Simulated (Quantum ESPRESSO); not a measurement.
Checking a run of Quantum ESPRESSO on a (101) slab of Se (cut from a parent of space group no. 152; 6 atoms in the cell). The aim is a self-consistent single point with DFT, PBE, plane waves, GBRV 1.5 ultrasoft (PBE) pseudopotentials.

Cell that was meant: a = 4.5048 Å, b = 6.7143 Å, c = 19.7799 Å, α = 90.00°, β = 90.00°, γ = 70.40°.

Part of the input:

```fortran
   nat = 6
   ntyp = 1
   ecutwfc = 40
   ecutrho = 80
   occupations = 'smearing'
   smearing = 'gauss'
   degauss = 0.0099958
```

Log, with long lists cut:

```
     Presently no symmetry can be used with electric field

     Message from routine set_cutoff:
     ecutrho < 4*ecutwfc, are you sure?
   [... lines left out ...]

     Dense  grid:    45825 G-vectors     FFT dimensions: (  25,  40, 108)

     Initial potential from superposition of free atoms

     starting charge      35.9996, renormalised to      36.0000

     negative rho (up, down):  4.836E-02 0.000E+00

     Adding external electric field

     Computed dipole along edir(3) :
        Dipole               -0.0003 Ry au,         -0.0007 Debye
        Dipole field         -0.0000 Ry au,

        Potential amp.        0.0001 Ry
        Total length         35.5097 bohr
     Self-consistent Calculation

     iteration #  1     ecut=    40.00 Ry     beta= 0.30

     Threshold (ethr) on eigenvalues was too large:
     Diagonalizing with lowered threshold

     negative rho (up, down):  4.751E-02 0.000E+00

     Adding external electric field

     Computed dipole along edir(3) :
        Dipole                0.0561 Ry au,          0.1427 Debye
        Dipole field          0.0002 Ry au,

        Potential amp.       -0.0132 Ry
        Total length         35.5097 bohr

     total energy              =    -261.51267552 Ry
   [... lines left out ...]

        Potential amp.       -0.0036 Ry
        Total length         35.5097 bohr

     total energy              =    -261.52989814 Ry
     estimated scf accuracy    <          1.3E-11 Ry

     iteration # 17     ecut=    40.00 Ry     beta= 0.30

     negative rho (up, down):  4.480E-02 0.000E+00

     Adding external electric field

     Computed dipole along edir(3) :
        Dipole                0.0154 Ry au,          0.0393 Debye
        Dipole field          0.0001 Ry au,

        Potential amp.       -0.0036 Ry
        Total length         35.5097 bohr
     End of self-consistent calculation

     the Fermi energy is    -2.6235 ev

!    total energy              =    -261.52989814 Ry
     estimated scf accuracy    <          2.4E-12 Ry
     smearing contrib. (-TS)   =      -0.00218866 Ry
     internal energy E=F+TS    =    -261.52770947 Ry

     electric field correction =       0.00000079 Ry

     convergence has been achieved in  17 iterations

     negative rho (up, down):  4.480E-02 0.000E+00

     Forces acting on atoms (cartesian axes, Ry/au):

     atom    1 type  1   force =     0.02551544    0.04590614    0.01973458
     atom    2 type  1   force =    -0.02127647   -0.05559926   -0.00372295
     atom    3 type  1   force =    -0.00701068   -0.00426877   -0.01561630
     atom    4 type  1   force =    -0.00114112    0.00072869    0.01436656
     atom    5 type  1   force =    -0.02174324    0.05672820    0.00691719
     atom    6 type  1   force =     0.02565606   -0.04349499   -0.02167908

     Total force =     0.118254     Total SCF correction =     0.000002

   JOB DONE.
```

Q: Is anything amiss in this input, and did it matter?

A: The run is not sound. The fault is a density cutoff or grid that is too coarse. The charge density holds wave vectors up to twice those of the orbitals (four times the energy cutoff), and augmentation charges need more still. To fix it, restore the density cutoff. The run converged in 17 iterations without an error; against the sound input the free energy goes down by 65.9 meV/atom and the largest force hardly changes (1.582 to 1.572 eV/Å).

The sound input it was made from differs as follows (other fixes are possible):
```diff
-   ecutrho = 80
+   ecutrho = 200
```

With that input, the run converged in 17 iterations: free energy E − TS -3557.9001 eV; Fermi level (on the code's own zero) -2.56 eV; largest force (vector length) 1.582 eV/Å (DFT, PBE, plane waves, GBRV 1.5 ultrasoft (PBE) pseudopotentials).

On the sound input: the starting cell comes from a database of computed structures (which also holds hypothetical and non-ambient phases and stackings), without a prior relaxation at this level. The slab is cut from that crystal, and its faces are unrelaxed. Its atoms were displaced at random. Spin polarisation is off, though cut faces can carry moments; the slab shows no gap. Forces in this geometry exceed 1 eV/Å. Without a gap this mesh is coarse (it stands for a supercell whose shortest in-plane vector is 13 Å).
